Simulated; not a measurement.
Consider LiTaO$_{3}$ (space group R3c, No. 161).

```
LiTaO3
1.0
    2.56833     1.48282     4.60031
   -2.56833     1.48282     4.60031
    0.00000    -2.96565     4.60031
Li Ta O
2 2 6
Cartesian
  0.00000   0.00000   9.72721
  0.00000   0.00000   2.82675
  0.00000   0.00000  13.63339
  0.00000   0.00000   6.73293
 -0.64045   1.43690   8.08286
  1.56461  -0.16381   8.08286
 -0.92417  -1.27309   8.08286
  1.00371   1.31902   5.78271
  0.64045  -1.52875   5.78271
 -1.64416   0.20973   5.78271
```

Cartesian axes are those of the cell as printed.

Calculations: r2SCAN (PAW; 500 eV plane waves; spin-orbit coupling left out).

Modification: biaxial strain +0.79 %, plane normal [001], relaxed out of plane (Cartesian); in-plane vectors clamped, the third vector and the atoms free.

Problem. What does the calculation give for the energy relative to the base after the change?

Solution. The energy rises by 1.0 meV/atom.

Problem. Predict the new out-of-plane strain.

Solution. The out-of-plane strain comes out as -0.47 %.

Stability against distortions was not tested.
